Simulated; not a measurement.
Take PbI2 in the CdI2 type structure (space group P-3m1, No. 164) as the base.

```
PbI2
1.0
    4.55992     0.00000     0.00000
   -2.27996     3.94900     0.00000
    0.00000     0.00000     7.05391
Pb I
1 2
Direct
  0.00000   0.00000   0.00000
  0.33333   0.66667   0.26672
  0.66667   0.33333   0.73328
```

Computed with r2SCAN+rVV10 (PAW, no spin-orbit coupling).

Carriers are added at fixed cell with a uniform background; the Fermi–Dirac width is that of 300 K.

One change was made to it. Results:

```tsv
quantity	base	after
Fermi level relative to the doped band's edge (positive inside the band; to 0.05 eV)	–	+0.45 eV
gap between the host's bands	2.58 eV	2.60 eV
gap character	direct at A	direct at A
```

What was done to the base?
A. electrons 1.0×10^21 cm⁻³
B. holes 1.0×10^21 cm⁻³
C. holes 2.0×10^21 cm⁻³

A, electrons 1.0×10^21 cm⁻³. For comparison, the Fermi level from band edge in the other runs: holes 1.0×10^21 cm⁻³ gives +0.15 eV; holes 2.0×10^21 cm⁻³ gives +0.20 eV.

Carriers are added with a uniform compensating background; total energy and stress of such cells depend on the potential's zero and are not compared; many-body gap narrowing is missing at this level. With I and Pb present, leaving out spin-orbit coupling can change the band edges. Stability against distortions was not tested.
